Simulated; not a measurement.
## Worked sum: formation energy of CdTe (wurtzite, P6₃mc) from the elements

We look at the formation energy of CdTe (wurtzite, P6₃mc) from the elements. Reaction: Te (P3₁21) + Cd (hcp) → CdTe (wurtzite). The sign is products less reactants. The value is per atom of the solid.

CdTe (wurtzite, P6₃mc), 4 atoms in the cell; this is a cell whose start was taken from, or built on, an entry of a structure database, and that this text hasn't matched to a measured one. Conventional cell: a = 4.601 Å, b = 4.601 Å, c = 7.558 Å, α = 90.00°, β = 90.00°, γ = 120.00°.

The program with PAW potentials; structures come from PBE+D3(BJ) relaxations, nuclei static, no net charge. The program runs with its default PAW set. Other levels take these structures. The lattices are those relaxed with PBE+D3(BJ), so at other levels the solids can be strained, which adds to the spread. Spin-orbit coupling is left out.

Total energies of the cells in eV, at zero smearing width. They compare only within one column; the weights balance every element.

```
cell             atoms  weight     r2SCAN+D4           LDA
---------------  -----  ------  ------------  ------------
CdTe (wurtzite)      4    +3/2  -30528.76451  -29891.56117
Te (P3₁21)           3      −1  -20984.87285  -20481.58620
Cd (hcp)             2    −3/2  -16536.63719  -16235.73333
```

r2SCAN+D4: 3/2 × (-30528.76451) − (-20984.87285) − 3/2 × (-16536.63719) = -3.318 eV; dividing by 6 atoms gives -0.55 eV/atom.

LDA: 3/2 × (-29891.56117) − (-20481.58620) − 3/2 × (-16235.73333) = -2.156 eV; dividing by 6 atoms gives -0.36 eV/atom.

What follows from the r2SCAN+D4 value: A formula unit of CdTe has 2 atoms, so it forms with -0.5530 × 2 = -1.106 eV, or -106.7 kJ/mol at 96.485 kJ/mol per eV.
